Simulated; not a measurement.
Consider BN in the wurtzite structure (space group P6_3mc, No. 186; a = 2.555 Å, c = 4.225 Å). Axes: x lies along a and z along c of the hexagonal cell.

Calculations: Kohn–Sham DFT with the PBE functional, run with PAW and 420 eV plane waves, spin-orbit coupling left out.

Now apply this change: the cell is compressed by 1.20 % along x with no lateral relaxation; the atoms relax in the strained cell.

Question: Predict the stress tensor and what it implies for the stiffness.

Answer: Stress of the strained cell less that of the base (GPa, compression positive):
```
  11.51    0.00    0.00
   0.00    1.59    0.00
   0.00    0.00    0.70
```

Then −Δσ_ii/ε with ε = -0.0120 gives relaxed-ion elastic constants: C11 ≈ 959 GPa, C12 ≈ 132 GPa and C13 ≈ 58 GPa.

Whether these cells are dynamically stable was not tested.
